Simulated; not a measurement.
System: TlF (Pbcm, No. 57). Method: HSE06 (PAW).

Run with plane-wave cutoff 500 eV, 4×4×4 k mesh, gaussian smearing 0.02 eV, scalar-relativistic PAW data made under PBE.

Cell (relaxed with r²SCAN):

```
CELL_PARAMETERS angstrom
      5.02948     0.00000     0.00000
      0.00000     5.59800     0.00000
      0.00000     0.00000     6.22054
ATOMIC_POSITIONS crystal
  Tl 0.25000 0.50845 0.25256
  Tl 0.75000 0.99155 0.25256
  Tl 0.25000 0.00845 0.74744
  Tl 0.75000 0.49155 0.74744
  F  0.25000 0.58083 0.86625
  F  0.75000 0.91917 0.86625
  F  0.25000 0.08083 0.13375
  F  0.75000 0.41917 0.13375
```

### Question
What does this level give for the band gap?

### Answer

* **band gap**: 4.02 eV (on the SCF k mesh)

Note: cell and atoms aren't relaxed at this level (largest force component 0.03 eV/Å, pressure 1.4 GPa); the cell has widely spaced layers and the level no dispersion term, so their spacing and the moduli can rest on weak binding.

Spin–orbit coupling is not included; with these elements it can move the gap by several tenths of an eV or more.

The computed numbers hold no vibrational or temperature effects.

Computing time: very roughly 9 core-minutes.

The program is a quantum-chemistry and plane-wave code.
